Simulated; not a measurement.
Worked example: self-consistent single point of PtAs2 (Pa-3, 24 atoms in the cell) in the unnamed code.

Method: LDA (PW92), PAW files made with PBE (plane waves; the unnamed code).

The change in words: 1 x 1 x 2 supercell, mesh divided and rounded up; kpoints.mp_grid.grid: 3 3 3 → 3 3 2. Reference geometry:
```
PtAs2
1.0
    6.02970     0.00000     0.00000
    0.00000     6.02970     0.00000
    0.00000     0.00000     6.02970
As Pt
8 4
Direct
  0.61700   0.88300   0.11700
  0.11700   0.61700   0.88300
  0.61700   0.61700   0.61700
  0.38300   0.38300   0.38300
  0.88300   0.11700   0.61700
  0.88300   0.38300   0.11700
  0.11700   0.88300   0.38300
  0.38300   0.11700   0.88300
  0.00000   0.50000   0.50000
  0.50000   0.00000   0.50000
  0.00000   0.00000   0.00000
  0.50000   0.50000   0.00000
```

Reference input (self-consistent single point, DFT, LDA (PW92), plane waves, PAW files made with PBE): basis.ecutwfc = 420 eV; kpoints.mp_grid.grid = 3 3 3; hamiltonian.xc = lda; hamiltonian.pseudopotentials = {kind: paw} (the program's default PAW files); scf.occupations.method = gaussian; scf.occupations.width = 0.02 eV. This run's input differs from it in these lines:

Unnamed-code input:
```diff
@@ -5,16 +5,28 @@
     - [0.000000, 6.029700, 0.000000]
-    - [0.000000, 0.000000, 6.029700]
+    - [0.000000, 0.000000, 12.059400]
   atoms:
-    - { symbol: As, position: [0.617000, 0.883000, 0.117000] }
-    - { symbol: As, position: [0.117000, 0.617000, 0.883000] }
-    - { symbol: As, position: [0.617000, 0.617000, 0.617000] }
-    - { symbol: As, position: [0.383000, 0.383000, 0.383000] }
-    - { symbol: As, position: [0.883000, 0.117000, 0.617000] }
-    - { symbol: As, position: [0.883000, 0.383000, 0.117000] }
-    - { symbol: As, position: [0.117000, 0.883000, 0.383000] }
-    - { symbol: As, position: [0.383000, 0.117000, 0.883000] }
-    - { symbol: Pt, position: [0.000000, 0.500000, 0.500000] }
-    - { symbol: Pt, position: [0.500000, 0.000000, 0.500000] }
+    - { symbol: As, position: [0.617000, 0.883000, 0.058500] }
+    - { symbol: As, position: [0.617000, 0.883000, 0.558500] }
+    - { symbol: As, position: [0.117000, 0.617000, 0.441500] }
+    - { symbol: As, position: [0.117000, 0.617000, 0.941500] }
+    - { symbol: As, position: [0.617000, 0.617000, 0.308500] }
+    - { symbol: As, position: [0.617000, 0.617000, 0.808500] }
+    - { symbol: As, position: [0.383000, 0.383000, 0.191500] }
+    - { symbol: As, position: [0.383000, 0.383000, 0.691500] }
+    - { symbol: As, position: [0.883000, 0.117000, 0.308500] }
+    - { symbol: As, position: [0.883000, 0.117000, 0.808500] }
+    - { symbol: As, position: [0.883000, 0.383000, 0.058500] }
+    - { symbol: As, position: [0.883000, 0.383000, 0.558500] }
+    - { symbol: As, position: [0.117000, 0.883000, 0.191500] }
+    - { symbol: As, position: [0.117000, 0.883000, 0.691500] }
+    - { symbol: As, position: [0.383000, 0.117000, 0.441500] }
+    - { symbol: As, position: [0.383000, 0.117000, 0.941500] }
+    - { symbol: Pt, position: [0.000000, 0.500000, 0.250000] }
+    - { symbol: Pt, position: [0.000000, 0.500000, 0.750000] }
+    - { symbol: Pt, position: [0.500000, 0.000000, 0.250000] }
+    - { symbol: Pt, position: [0.500000, 0.000000, 0.750000] }
     - { symbol: Pt, position: [0.000000, 0.000000, 0.000000] }
+    - { symbol: Pt, position: [0.000000, 0.000000, 0.500000] }
     - { symbol: Pt, position: [0.500000, 0.500000, 0.000000] }
+    - { symbol: Pt, position: [0.500000, 0.500000, 0.500000] }
 basis:
@@ -23,3 +35,3 @@
   mp_grid:
-    grid: [3, 3, 3]
+    grid: [3, 3, 2]
 hamiltonian:
```

Output, abridged:

```
SCF iter   1: F=—  HF=-174372.482638 eV  |F-HF|=—  |Δ(HF+E_count)|=         —  Δρ=9.64e-2  dr2=5.16e1  ethr=3.10e-3  ⟨swp⟩=6.0  Hψ=6253  notcnv=0
all-band conjugate gradients solve this SCF's bands
preconditioner: auto → Resta (q_TF=auto, 2.669 Å⁻¹)
SCF iter   2: F=—  HF=-174364.181632 eV  |F-HF|=—  |Δ(HF+E_count)|=    8.30e0  Δρ=4.39e-2  dr2=1.05e1  ethr=3.10e-3  ⟨swp⟩=2.0  Hψ=2599  notcnv=0  defer=261
   [... lines left out ...]
SCF iter   5: F=—  HF=-174362.122627 eV  |F-HF|=—  |Δ(HF+E_count)|=   7.35e-3  Δρ=5.37e-4  dr2=1.30e-3  ethr=1.00e-6  ⟨swp⟩=2.0  Hψ=2928  notcnv=0  defer=266
SCF iter   6: F=—  HF=-174362.122402 eV  |F-HF|=—  |Δ(HF+E_count)|=   2.24e-4  Δρ=1.39e-4  dr2=9.08e-5  ethr=3.38e-7  ⟨swp⟩=3.0  Hψ=3089  notcnv=0  defer=266
SCF iter   7: F=—  HF=-174362.122522 eV  |F-HF|=—  |Δ(HF+E_count)|=   1.20e-4  Δρ=2.56e-5  dr2=2.62e-6  ethr=2.37e-8  ⟨swp⟩=2.0  Hψ=2222  notcnv=0  defer=266
SCF iter   8: F=-174362.122522 eV  HF=-174362.122522 eV  |F-HF|=1.33e-8  |Δ(HF+E_count)|=   3.09e-7  Δρ=4.41e-6  dr2=8.33e-8  ethr=2.60e-11  ⟨swp⟩=9.2  Hψ=10021  notcnv=0
SCF 1 converged in 8 iterations: F = -174362.122522 eV  dr2 = 8.33e-8
Free energy (F): -174362.122522 eV
Internal energy: -174362.122522 eV  (E = F + TS)
E sigma→0 (E₀):  -174362.122522 eV
Fermi energy:    14.191233 eV
--- Forces (eV/Å), atoms counted from 1 ---
  atom   1  As    -0.06154121     0.07576670    -0.07347690
  atom   2  As    -0.06154121     0.07576670    -0.07347690
  atom   3  As    -0.06154121    -0.07576670     0.07347690
  atom   4  As    -0.06154121    -0.07576670     0.07347690
  atom   5  As    -0.06154121    -0.07576670    -0.07347690
  atom   6  As    -0.06154121    -0.07576670    -0.07347690
  atom   7  As     0.06154121     0.07576670     0.07347690
  atom   8  As     0.06154121     0.07576670     0.07347690
  atom   9  As     0.06154121    -0.07576670    -0.07347690
   [... lines left out ...]
  atom  24  Pt     0.00000000     0.00000000    -0.00000000
--- Stress (GPa, compression-positive) ---
       -6.447742       0.000000       0.000000
        0.000000      -6.299287       0.000000
        0.000000       0.000000      -6.395958
  P = ⅓ Tr σ = -6.3810 GPa (-63.810 kbar)
  The stress holds the Pulay correction. Without it, at fixed plane waves, as pw.x and ABINIT print it: P = -6.4307 GPa
```

The run converged in 8 iterations. Against the reference run the free energy falls by 5.5 meV/atom, the pressure moves little (-6.42 to -6.38 GPa), the largest force goes from 0.146 to 0.122 eV/Å and the gap on the mesh goes from 0.511 to 0.582 eV. The crystal itself is unchanged: these shifts come from the k-point mesh, which after rounding up samples the doubled direction more densely than the reference mesh did. They show that the coarse meshes are not converged, not an effect of the supercell. The unequal sampling along z also breaks the cubic symmetry of the forces and stress.

The starting cell has typed, rounded lattice constants, without a prior relaxation at this level. Its lattice was rescaled by a random factor within 2.5 % of one. Spin-orbit coupling is off. With a pressure of about -6 GPa the cell is away from its equilibrium volume at this level. The unnamed code's pressure includes its estimate of the finite-basis (Pulay) stress.

Cost on one core of a shared machine: roughly 50 s.
